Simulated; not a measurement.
How far PBE and r2SCAN part for La2O3, pressure 22.5 GPa

Take La$_{2}$O$_{3}$ (space group P-3m1, No. 164; a = 3.9404 Å, c = 6.1883 Å) as the base.

(Cell as relaxed with PBE.)

Levels (PAW, earlier PAW set): PBE (420 eV, scalar-relativistic without spin-orbit coupling); r2SCAN (500 eV, scalar-relativistic without spin-orbit coupling).

Each level relaxes its own structure.

| base | PBE | r2SCAN |
|---|---|---|
| volume per atom | 16.64 Å³ | 16.43 Å³ |
| lattice parameter a | 3.940 Å | 3.935 Å |
| band gap | 3.83 eV | 4.23 eV |

One thing is altered: cell and atoms relaxed at a pressure of 22.5 GPa.

| quantity | PBE | r2SCAN |
|---|---|---|
| shift of the gap caused by the change | -0.05 eV | -0.11 eV |
| volume per atom | 14.24 Å³ | 14.16 Å³ |
| electron mass (principal values) | 1.2 mₑ (at K) | 1.0, 1.0, 1.1 mₑ (at K) |
| band gap | 3.78 eV | 4.11 eV |

PBE's shift of the gap caused by the change lies 0.06 eV above r2SCAN's; PBE's volume per atom lies 0.074 Å³ above r2SCAN's (0.5 %); PBE's band gap lies 0.33 eV below r2SCAN's. Neither level is exact; r2SCAN is the comparison here, not a measurement.

Load acts through the strain it causes; cell and atoms are relaxed under it. Masses are band curvatures over ±0.01 Å⁻¹ around the edge. One number stands for values within 4 % of each other. No phonon test of stability was made. Competing high-pressure phases were not computed.
